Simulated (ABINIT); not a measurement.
ABINIT is run on Na2AlCuF6 (Fm-3m, 10 atoms in the cell), and the run fails. The aim is a self-consistent single point with DFT, LDA (PW92), plane waves, PAW (JTH v2.0 LDA PAW).

Cell that was meant: a = 5.7295 Å, b = 5.7295 Å, c = 5.7295 Å, α = 60.00°, β = 60.00°, γ = 60.00°.

Part of the input:

```
         0.7730000000    0.2270000000    0.7730000000
         0.2270000000    0.2270000000    0.7730000000
         0.7730000000    0.7730000000    0.2270000000
ecut 30 eV
pawecutdg 1633 eV
pawxcdev 0
occopt 7
```

The program printed (abridged):

```
 beta integral value:      -0.582297E+01
 pspatm: atomic psp has been read  and splines computed

   8.24158277E+03                                ecore*ucvol(ha*bohr**3)
 ==== Info on pseudopotentials ====
  PAW calculation
  Number of pseudopotentials ..    4
  Number of types of atoms   ..    4
  Scalar calculation (no spin-orbit term)
  Nonlocal part applied using real spherical harmonics
  Max number of non-local projectors over l and type   2
  Highest angular momentum +1 .......   3
  Max number of (l,n)   components ..   6
  Max number of (l,m,n) components ..  18

 Pseudo-Core Charge Info:
   Number of radial points for pseudo-core charge ..    1
   XC core-correction treatment (optnlxccc) ........    1
   Radius for pseudo-core charge for each type .....

  - Atom type    1 has pseudo-core radius .. 80.0000
  - Atom type    2 has pseudo-core radius .. 80.0000
  - Atom type    3 has pseudo-core radius .. 80.0000
  - Atom type    4 has pseudo-core radius .. 80.0000

 Info on the Q-grid used for form factors in spline form:
   Number of q-points for radial functions ffspl ..   3001
   Number of q-points for vlspl ...................   3083
   vloc is computed in Reciprocal Space

  XC functional for type 1 is -1012
  XC functional for type 2 is -1012
  XC functional for type 3 is -1012
  XC functional for type 4 is -1012

--- !ERROR
src_file: m_gstate.F90
src_line: 617
mpi_rank: 0
message: |
    Number of bands nband= 52 > number of planewaves npw= 30
    The number of eigenvectors cannot be greater that the size of the Hamiltonian!
    Action: decrease nband or, alternatively, increase ecut
...

 abinit_abort: decision taken to exit. Check above messages for more info
Abort(13) on node 0 (rank 0 in comm 0): application called MPI_Abort(MPI_COMM_WORLD, 13) - process 0

--- !ERROR
src_file: m_gstate.F90
src_line: 617
mpi_rank: 0
message: |
    Number of bands nband= 52 > number of planewaves npw= 30
    The number of eigenvectors cannot be greater that the size of the Hamiltonian!
    Action: decrease nband or, alternatively, increase ecut
...
```

Q: Read the log: what does the program object to, and what is the fix?

A: The program objects that 52 bands are asked for, but the basis has only 30 plane waves. The cause is a far too low cutoff: `ecut` has the right number with the wrong unit, 30 eV where 30 Ha was meant. To fix it, set `ecut` to 30 Ha (816 eV); lowering `nband` would leave the basis far too small. The program stopped before any SCF iteration.

An input that runs soundly differs in these lines (not the only fix; some lines may just follow from the change or write a value another way):
```diff
-ecut 30 eV
+ecut 816 eV
```

With that input, the run converged in 20 iterations: free energy E − TS -12054.50 eV; top of the valence band (on the code's own zero) 2.74 eV; gap on the k-point mesh 0.13 eV; pressure -9.48 GPa; largest force (vector length) 0.343 eV/Å (DFT, LDA (PW92), plane waves, PAW (JTH v2.0 LDA PAW)).

On the sound input: the starting cell comes from a database of computed structures (which also holds hypothetical and non-ambient phases and stackings), without a prior relaxation at this level. Its lattice was rescaled by a random factor within 2.5 % of one. Spin polarisation is off, so a magnetic state, if there is one, cannot be reached. With a pressure of about -9 GPa the cell is away from its equilibrium volume at this level.
